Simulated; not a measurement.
Consider ZnCu2SnS4 (space group I-4, No. 82; a = 5.4141 Å, c = 10.8216 Å).

The change: Cl takes the place of S on all its sites, then cell and atoms are relaxed.

Computed with an electronic-structure code, r2SCAN, PAW, cutoff 500 eV, no spin-orbit coupling.

Base, band edges from the VBM (valence, conduction): M -0.88, 1.47; G -0.60, 1.08; R -0.60, 1.08; X -0.42, 0.85; Γ 0.00, 0.47; S₀ -0.58, 1.72; S -0.58, 1.72; N -0.51, 1.83; P -0.57, 1.07 eV.

Problem. Give the band edges at the high-symmetry points of the new zone, measured from its valence-band maximum.

Solution. 
| point | valence edge (eV) | conduction edge (eV) |
|---|---|---|
| Γ | -0.58 | 1.05 |
| X | -0.36 | 0.65 |
| P | -0.28 | 0.61 |
| N | -0.30 | 0.96 |
| M | 0.00 | 1.26 |
| S | -0.12 | 0.98 |
| S₀ | -0.12 | 0.98 |
| R | -0.25 | 0.86 |
| G | -0.25 | 0.86 |

The gap is 0.61 eV, indirect, M → P.

Stability against distortions was not tested. As relaxed here, ZnCu2SnCl4 is a hypothetical phase, not in the database extracts checked. No Hubbard U is applied. All final runs are without spin polarisation. ZnCu2SnCl4 changed shape or symmetry markedly on relaxing and may have left the parent's structure type.
